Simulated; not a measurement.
**Response to strain in HfO2**

Start from HfO$_{2}$ in the fluorite structure (space group Fm-3m, No. 225; a = 5.098 Å). Axes: x, y, z lie along the cube axes.

Strains are applied to the cell and any free atomic positions relax; under biaxial strain the out-of-plane vector relaxes too.

Computed with PBE, PAW, 420 eV (no spin-orbit coupling), earlier PAW set.

Candidates:
(a) biaxial strain +1.57 %, plane normal [001], relaxed out of plane
(b) isotropic strain −0.69 %
(c) isotropic strain +5.35 %

Notes on the quantities. energy relative to the base: free energy F.

Problem. Order them by energy relative to the base, highest first.

Solution. (c) isotropic strain +5.35 % (+185 meV/atom), (a) biaxial strain +1.57 %, plane normal [001], relaxed out of plane (+10 meV/atom), (b) isotropic strain −0.69 % (+3.7 meV/atom)

Whether these cells are dynamically stable was not tested. This is not the structure that HfO2 has at room temperature and ambient pressure.
